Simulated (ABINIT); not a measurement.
Short convergence ladders for the (001) slab of BN (cut from a parent of space group no. 194; 4 atoms in the cell)

```xyz
4
Lattice="2.4915 0.0000 0.0000 -1.2457 2.1577 0.0000 0.0000 0.0000 17.3134" Properties=species:S:1:pos:R:3 pbc="T T T"
B      1.2457     0.7192     7.0000
B      0.0000     1.4385    10.3134
N      0.0000     1.4385     7.0000
N      1.2457     0.7192    10.3134
```

Base method: PBE, norm-conserving pseudopotentials (PseudoDojo nc-sr-05 PBE standard) (plane waves; ABINIT).

Base settings: pseudos = [B.upf, N.upf]; ecut = 84 Ry; occopt = 3; tsmear = 0.01 eV; ngkpt = 5 5 1; nshiftk = 1; shiftk = 0 0 0; potentials = PseudoDojo nc-sr-05 PBE standard; nband = 13; kptopt = 1.

The count of work is k-points × plane waves × bands × iterations; it is no time. 

**The vacuum**

All steps have one k-point along the surface normal. At the smallest vacuum the layers couple across the gap, so the difference there holds the error of this mesh as well as the interaction between slabs.

The mesh stays at the base's, so the ladder's end is converged at best in this setting alone.

Only quantities that move along the ladder and can be compared are tabulated.

| vacuum between outermost atoms (Å) | free energy less the last step's (meV/atom) | largest difference of a force vector from the last step's (eV/Å) | count of work / last |
|---|---|---|---|
| 3.0 | 50.21 | 0.191 | 0.13 |
| 5.0 | 2.79 | 0.003 | 0.19 |
| 7.0 | 0.17 | 0.000 | 0.32 |
| 10.0 | 0.00 | 0.000 | 0.63 |
| 14.0 | 0.00 | 0.000 | 1.0 |

Smallest vacuum between outermost atoms (Å) that holds the free energy within 0.5 meV/atom of the last step, with all finer ones: 7.0, at 0.32 of the last step's count of work; the step before is off by 2.8 meV/atom.

Smallest vacuum between outermost atoms (Å) that holds the forces within 0.01 eV/Å of the last step, with all finer ones: 5.0, at 0.19 of the last step's count of work; the step before is off by 0.19 eV/Å.

**The k-point mesh**

Only quantities that move along the ladder and can be compared are tabulated.

| ngkpt | free energy less the last step's (meV/atom) | largest difference of a force vector from the last step's (eV/Å) | count of work / last |
|---|---|---|---|
| 3 3 1 | 48.45 | 0.008 | 0.043 |
| 5 5 1 | 3.55 | 0.002 | 0.091 |
| 6 6 1 | 0.10 | 0.000 | 0.11 |
| 8 8 1 | 0.03 | 0.000 | 0.21 |
| 18 18 1 | 0.00 | 0.000 | 1.0 |

Coarsest ngkpt that holds the free energy within 2 meV/atom of the last step, with all finer ones: 6 6 1, at 0.11 of the last step's count of work; the step before is off by 3.6 meV/atom.

Coarsest ngkpt that holds the forces within 0.005 eV/Å of the last step, with all finer ones: 5 5 1, at 0.091 of the last step's count of work; the step before is off by 0.008 eV/Å.

**The plane-wave cutoff**

The mesh stays at the base's, so the ladder's end is converged at best in this setting alone.

Only quantities that move along the ladder and can be compared are tabulated.

| ecut | free energy less the last step's (meV/atom) | count of work / last |
|---|---|---|
| 42 Ry | 566.53 | 0.086 |
| 50 Ry | 177.54 | 0.17 |
| 58 Ry | 48.73 | 0.18 |
| 84 Ry | 0.48 | 0.27 |
| 100 Ry | 0.35 | 0.36 |
| 168 Ry | 0.00 | 1.0 |

Coarsest ecut that holds the free energy within 5 meV/atom of the last step, with all finer ones: 84 Ry, at 0.27 of the last step's count of work; the step before is off by 49 meV/atom.

On the base run: the starting cell has typed, rounded lattice constants, without a prior relaxation at this level. The slab is cut from that crystal, and its faces are unrelaxed. Its lattice was rescaled by up to half a per cent. Spin polarisation is off; the cut runs between the layers and breaks no covalent bonds.

Left out of this page: 3 runs of the series failed or unconverged.
